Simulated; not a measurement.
Consider a (001) superlattice of 1 double layers of GaP and 9 of GaAs (both in the zinc blende type), in-plane lattice that of GaAs; the cell holds Ga10P1As9.

All values below come from PBE (plane waves to 420 eV, PAW). No spin–orbit coupling; PBE gaps are too small against experiment. Its k-point mesh 8×8×1, Fermi–Dirac width 0.01 eV.

Question: Predict its period and gap.

Answer: 
* **period**: 28.51 Å
* **in-plane lattice vector**: 4.064 Å
* **strain of bulk GaP held on this lattice, in plane and along the normal**: +4.38 %, then -3.78 %
* **PBE gap of the superlattice over the mesh and listed points off it**: 0.23 eV
